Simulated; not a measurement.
Lu (P6_3/mmc), PBE, DFPT electron-phonon coupling, linearised Boltzmann equation. Condition of this run: functional PBE, cell relaxed with it. Phonon-limited resistivity 56.9 μΩ·cm at 300 K along x (a = (3.50, 0.00, 0.00) Å; b = (-1.75, 3.04, 0.00) Å; c = (0.00, 0.00, 5.46) Å), 76.6 μΩ·cm at 400 K, current-weighted mean free path 2.8 nm, Drude plasma energy 3.46 eV.

Task: Estimate the resistivity of a 80 nm square wire with diffuse walls from ρ ≈ ρ₀(1 + 3ℓ/4d).

Result: 1 + 0.75 × 2.8/80 = 1.03, so ρ ≈ 58.4 μΩ·cm and a line 1 μm long has 91.2 Ω. The formula is the free-electron limit for d well above ℓ; grain boundaries add to it.

Task: What Drude relaxation time do resistivity and plasma energy imply?

Result: ω_p = 5.26e15 s⁻¹, so τ = 1/(ε₀ ω_p² ρ) = 7.18 fs, a damping ħ/τ of 91.6 meV.

Task: What temperature coefficient of resistance follows, and how does it compare with 1/T?

Result: (ρ₄₀₀ − ρ₃₀₀)/(100 K × ρ₃₀₀) = 3.46×10⁻³ K⁻¹, against 1/T = 3.33×10⁻³ K⁻¹ for a resistivity proportional to T. It lies higher because phonons are still being populated at 300 K; impurities would add a constant and lower it.

A metal at this level (no band gap). Only scattering by harmonic phonons is included (no impurities, grain boundaries, electron-electron scattering or thermal expansion). Spin-orbit coupling is left out, which matters with elements this heavy. The run warned that the eigensolver left some states short of its tolerance. Halving the electron mesh (28x28x16) moves the resistivity by up to 5 % at 300 K, the mean free path by up to 5 %. Smearing 0.20 eV; phonons on a 5x5x3 q mesh, which this run doesn't test.
